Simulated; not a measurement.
A structure of MoSi2N4-NoverMo on MoSi2N4-NoverMo on MoSi2N4-NoverMo (facing atoms over hollows or bridges) off equilibrium:

```
CELL_PARAMETERS angstrom
      2.88593     0.00000     0.00000
     -1.44297     2.49929     0.00000
      0.00000     0.00000    45.20000
ATOMIC_POSITIONS crystal
  N  0.33333 0.66667 0.19912
  Si 0.00000 0.00000 0.21018
  N  0.00000 0.00000 0.24889
  Mo 0.33333 0.66667 0.27655
  N  0.00000 0.00000 0.30420
  Si 0.00000 0.00000 0.34292
  N  0.33333 0.66667 0.35398
  N  0.66667 0.33333 0.42257
  Si 0.00000 0.00000 0.43363
  N  0.00000 0.00000 0.47235
  Mo 0.66667 0.33333 0.50000
  N  0.00000 0.00000 0.52765
  Si 0.00000 0.00000 0.56637
  N  0.66667 0.33333 0.57743
  N  0.33333 0.66667 0.64602
  Si 0.00000 0.00000 0.65708
  N  0.00000 0.00000 0.69580
  Mo 0.33333 0.66667 0.72345
  N  0.00000 0.00000 0.75111
  Si 0.00000 0.00000 0.78982
  N  0.33333 0.66667 0.80088
```

The numbers are results of PBE+D3(BJ) (plane waves to 420 eV, PAW), not measurements. No spin–orbit coupling; the runs are not spin-polarised. Its k-point mesh 12×12×1, Fermi–Dirac width 0.01 eV. A dipole correction is on.

Q: What forces act on the atoms (eV/Å, in the order given)?

A: 
```csv
atom,Fx,Fy,Fz
N1,0.000,0.000,-0.419
Si2,0.000,0.000,0.361
N3,0.000,0.000,-0.033
Mo4,0.000,0.000,0.016
N5,0.000,0.000,0.045
Si6,0.000,0.000,-0.333
N7,0.000,0.000,0.391
N8,0.000,0.000,-0.390
Si9,0.000,0.000,0.335
N10,0.000,0.000,-0.044
Mo11,0.000,0.000,0.000
N12,0.000,0.000,0.044
Si13,0.000,0.000,-0.335
N14,0.000,0.000,0.390
N15,0.000,0.000,-0.391
Si16,0.000,0.000,0.333
N17,0.000,0.000,-0.045
Mo18,0.000,0.000,-0.016
N19,0.000,0.000,0.033
Si20,0.000,0.000,-0.361
N21,0.000,0.000,0.419
```
